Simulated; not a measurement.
A 16-atom cell of (Si,Ge) started in the diamond structure, site fractions Si 0.375, Ge 0.625, short-range order -0.07 in the first shell of the mixed sites (0 is random, a negative value favours unlike neighbours), space group Cm at the end. The mixed sublattice has 16 sites.

The mixing enthalpy is taken against the end members in the diamond type, relaxed in the same cell and mesh.

Level of theory: PBE (plane waves to 420 eV, PAW). Spin–orbit coupling is left out; PBE gaps are too small against experiment. Its k-point mesh 4×4×4, Fermi–Dirac width 0.01 eV.

| cell | energy at zero smearing (eV) |
|---|---|
| Si | -10172.932 |
| Ge | -68719.656 |
| Ge5Si3 | -46764.338 |

Problem. Work out the mixing enthalpy per mixed site and the interaction parameter Ω of a regular solution.

Solution. With x = 10/16 of the second end member, ΔH = [-46764.338 − 6/16 × (-10172.932) − 10/16 × (-68719.656)] / 16 = 19 meV against the separate end members. Ω = ΔH / x(1 − x) = 79 meV, which puts the top of the miscibility gap of this model at Ω / 2k = 460 K.
